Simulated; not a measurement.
The parent structure is CuI in the zinc blende structure (space group F-43m, No. 216; a = 5.9393 Å).

Levels (PAW): PBEsol (420 eV, no spin-orbit coupling); r2SCAN (500 eV, no SOC).

Its gap is 1.17 eV with PBEsol and 1.80 eV with r2SCAN.

It is then changed as follows: full substitution I → Cl; the structure is relaxed again.

With PBEsol the gap becomes 0.55 eV.

**Question.** If the r2SCAN correction stayed the same, what would the r2SCAN gap be, and what does the r2SCAN run give?

**Answer.** A rigid correction of +0.63 eV gives 1.18 eV. The r2SCAN run gives 1.06 eV, so the correction itself changes by -0.12 eV.

Single points use the geometry relaxed with PBEsol. With I present, leaving out spin-orbit coupling can change the band edges. Whether these cells are dynamically stable was not tested. No Hubbard U is applied. The final runs are not spin-polarised.
